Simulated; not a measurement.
```
CELL_PARAMETERS angstrom
     12.77360     0.00161    -0.01659
     -6.38541    11.06388    -0.00090
     -0.01305    -2.46697     9.84071
ATOMIC_POSITIONS crystal
  Bi 0.13709 0.26733 0.18635
  Bi 0.13633 0.60149 0.19385
  Bi 0.13362 0.93144 0.19731
  Bi 0.46006 0.26725 0.19951
  Bi 0.46032 0.59914 0.19600
  Bi 0.46290 0.92589 0.20941
  Bi 0.80489 0.27253 0.20475
  Bi 0.80605 0.60121 0.20068
  Bi 0.80089 0.93346 0.20250
  Bi 0.19959 0.40612 0.81208
  Bi 0.19830 0.72884 0.79967
  Bi 0.20169 0.06727 0.80487
  Bi 0.52757 0.39281 0.79011
  Bi 0.52209 0.73125 0.79385
  Bi 0.52417 0.05782 0.78270
  Bi 0.87353 0.40687 0.80273
  Bi 0.87513 0.73548 0.80492
  Bi 0.87353 0.07200 0.81023
  Se 0.00014 0.99771 0.00468
  Se 0.99927 0.33696 0.00370
  Se 0.00374 0.66875 0.00116
  Te 0.33766 0.99658 0.00122
  Se 0.33732 0.33613 0.99226
  Se 0.33316 0.66947 0.99977
  Te 0.66215 0.00087 0.00076
  Te 0.66259 0.32785 0.99464
  Te 0.66300 0.66311 0.99323
  Te 0.07501 0.14415 0.62699
  Se 0.07363 0.47491 0.64381
  Se 0.07750 0.81310 0.64675
  Se 0.39253 0.13414 0.63502
  Te 0.38976 0.46626 0.61583
  Se 0.39298 0.80138 0.63286
  Te 0.74242 0.13956 0.62224
  Se 0.74356 0.47994 0.64665
  Te 0.73745 0.80924 0.62983
  Se 0.25832 0.52102 0.35038
  Se 0.25731 0.85338 0.35804
  Se 0.25697 0.18850 0.35071
  Te 0.59890 0.53139 0.37619
  Se 0.59579 0.85116 0.35820
  Te 0.59439 0.19691 0.37888
  Te 0.94005 0.53546 0.38492
  Te 0.93475 0.86226 0.38310
  Te 0.94190 0.20162 0.37668
```

The mixing enthalpy is taken against the end members in the tetradymite type, relaxed in the same cell and mesh.

Calculation: PBE+D3(BJ) (plane waves to 420 eV, PAW). Spin–orbit coupling is left out; with elements this heavy it can move edges by tenths of an eV. Its k-point mesh 2×2×3, Fermi–Dirac width 0.01 eV.

Problem. Give the composition and order of this alloy cell, and its volume, bond lengths, mixing enthalpy and gap.

Solution. A 45-atom cell of Bi2(Te,Se)3 started in the tetradymite structure, site fractions Te 0.481, Se 0.519, short-range order +0.04 among the nearest mixed sites of the first mixed sublattice (0 is random, a negative value favours unlike neighbours), space group P1 at the end.
The volume per atom is 30.90 Å³. The Bi–Se bonds (within 1.22 times the sum of covalent radii) comes out as 3.000 Å on average, from 2.856 to 3.166 (57) and the Bi–Te bonds (within 1.22 times the sum of covalent radii) comes out as 3.120 Å on average, from 3.026 to 3.243 (51). The mixing enthalpy per site of the mixed sublattice comes out as 21 meV and the departure of the mean lattice parameter from Vegard's line is under 0.15 %, inside the noise of the relaxations. The PBE gap over the mesh and listed points off it is 0.16 eV.
